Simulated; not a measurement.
**hcp Ti (1 0 0) on Si0.5Ge0.5, ordered in pairs of (001) planes (0 0 1) (film strained to the substrate, started from cuts of the bulks and a machine-learned relaxation; slabs Ge30Si30 and Ti48, which can lie off the formulas)**

A periodic stack without vacuum, hcp Ti (1 0 0) on Si0.5Ge0.5, ordered in pairs of (001) planes (0 0 1) (film strained to the substrate, started from cuts of the bulks and a machine-learned relaxation; slabs Ge30Si30 and Ti48, which can lie off the formulas): substrate slab Ge30Si30, film Ti48, surface cells [[0, -1], [5, 2]] and [[2, 0], [1, 3]], film strained by -4.7 and +0.3 %, outermost planes Ge/Ge and Ti/Ti as cut, which need not be the usual terminations and can put a slab off its formula.

The start was prepared with a machine-learned potential, and the result is one local minimum, with the in-plane cell held and forces under 0.04 eV/Å; the film can end far from its bulk form.

These are PBE (plane waves to 420 eV, PAW) values and carry that method's errors. Scalar-relativistic, without spin–orbit coupling; the runs are not spin-polarised; PBE gaps are too small against experiment. Its k-point mesh 5×2×1, Fermi–Dirac width 0.05 eV.

The interface area comes out as 78.4 Å² and the period is 26.63 Å. The heights between the nearest atoms of the two slabs at the two interfaces comes out as -1.74 and -1.16 Å (negative: the slabs overlap in height, with Ti and substrate atoms intermixed at both interfaces, so neither is abrupt) and the number of Ge–Ti contacts across the interfaces within 1.22 times the sum of covalent radii is 75, mean 2.82 Å. The Si–Ti contacts across the interfaces within 1.22 times the sum of covalent radii is 29, mean 2.71 Å.

```xyz
108
Lattice="5.6008 0.0007 0.0587 2.8219 13.9969 -0.4016 1.7033 1.0106 26.6355" Properties=species:S:1:pos:R:3 pbc="T T T"
Ge     8.6054    13.7044     4.1975
Ge     3.0490     2.5856     4.3225
Ge     5.7578     5.4072     4.2300
Ge     3.0322     8.0979     4.2299
Ge     5.7628    11.0437     4.1467
Ge     5.1347     1.0331    -0.3263
Ge     2.1720     2.6785     0.0615
Ge     4.3001     6.6266     0.0554
Ge     7.6225     9.5954    -1.0680
Ge     4.9369    11.7629     0.0526
Ge     8.5661    13.9377     9.7798
Ge     2.9709     2.7421    10.0417
Ge     5.7014     5.5622     9.8534
Ge     2.9650     8.3147     9.7366
Ge     5.7114    11.1705     9.7420
Ge     4.3733     1.2316     5.9280
Ge     1.5667     4.0243     5.7068
Ge     4.3970     6.7787     5.7738
Ge     7.1915     9.6253     5.6168
Ge     4.4071    12.4210     5.6768
Ge     7.9143    14.7283    15.3740
Ge     2.0181     2.9431    16.7438
Ge     5.4777     5.8887    15.4734
Ge     2.0686     7.9987    16.8876
Ge     5.0180    11.3097    15.8848
Ge     4.2955     1.3357    11.6335
Ge     1.5421     4.3015    11.3269
Ge     4.2962     6.9785    11.3175
Ge     7.1627     9.7867    11.1576
Ge     4.3890    12.6120    11.2843
Si     5.8295    13.6830     1.3178
Si     5.9222     2.2100     1.7035
Si     2.7906     5.0783     1.3585
Si     6.2962     8.8057     1.7446
Si     2.5167    10.3187     1.5432
Si     1.6490     0.9915     3.1513
Si     4.3948     3.9648     2.7904
Si     7.2011     6.7887     2.8329
Si     4.3576     9.5550     2.8260
Si     7.2644    12.3267     2.7086
Si     5.7907    13.9003     7.0003
Si     5.7962     2.6622     7.2645
Si     2.9418     5.4194     7.1460
Si     5.7888     8.2806     7.0635
Si     2.9471    11.0399     7.0093
Si     1.5422     1.3265     8.6771
Si     4.3453     4.0650     8.5316
Si     7.1448     6.9044     8.4449
Si     4.3705     9.6956     8.3532
Si     7.1808    12.5179     8.3637
Si     5.7786    13.9714    12.7898
Si     5.7266     2.9497    12.7615
Si     2.8282     5.7447    12.8099
Si     5.7901     8.3993    12.5738
Si     2.9099    11.1468    12.5695
Si     1.1856     2.0248    14.5786
Si     4.2833     4.2712    14.0076
Si     7.2469     7.5386    14.2266
Si     4.4307     9.7977    13.8590
Si     7.1935    12.5080    14.1119
Ti     3.7562     1.1780    18.0741
Ti     6.5006     0.8148    18.1270
Ti     6.6654     5.5769    17.9017
Ti     6.5992    10.3396    17.8637
Ti     3.9819     6.2583    17.7009
Ti     3.7028     9.9925    17.9045
Ti     4.8619     3.4270    16.4713
Ti     8.2026     5.4351    15.5552
Ti     7.7840    10.0425    15.1432
Ti     8.0189    12.4333    16.5758
Ti     4.9814     8.4459    15.9908
Ti     5.1545    14.0326    15.3074
Ti     2.3656     0.8561    20.6452
Ti     5.0832     1.0172    20.6732
Ti     4.8497     5.8244    20.3827
Ti     5.1132    10.6865    20.1815
Ti     1.9153     5.3948    20.5735
Ti     7.8458    10.3471    20.8554
Ti     3.2842     3.8070    18.8962
Ti     6.0081     3.2769    19.2789
Ti     5.5491     8.0923    19.0059
Ti     5.2588    12.7398    18.3047
Ti     8.3064     7.8288    19.5651
Ti     7.9953    12.4874    19.2009
Ti     6.5497     0.7866    24.0157
Ti     3.7868     1.1196    23.1885
Ti     3.3982     5.9632    22.7710
Ti     5.0282    10.5220    22.8748
Ti     6.0021     5.4118    23.0240
Ti     7.6976     9.7851    23.6838
Ti     6.6245     2.8672    22.0489
Ti     3.9013     3.4175    21.6197
Ti     3.8139     8.4559    21.7370
Ti     3.7100    12.7484    21.6083
Ti     6.5185     7.9625    21.9098
Ti     6.5066    12.6111    21.7252
Ti     3.9842     1.0851    25.8765
Ti     1.0347    -0.5919    26.9587
Ti     1.2336     4.9870    26.6486
Ti     8.7879     8.0372    26.7975
Ti     4.2935     5.8756    25.4180
Ti     6.2363    10.2556    26.4046
Ti     5.2325     3.2156    24.4302
Ti     2.4638     3.6679    24.2926
Ti     7.4796     7.1387    24.5735
Ti     7.9673    12.4939    24.2777
Ti     4.7432     8.2803    24.3239
Ti     5.2541    12.6784    24.3934
```
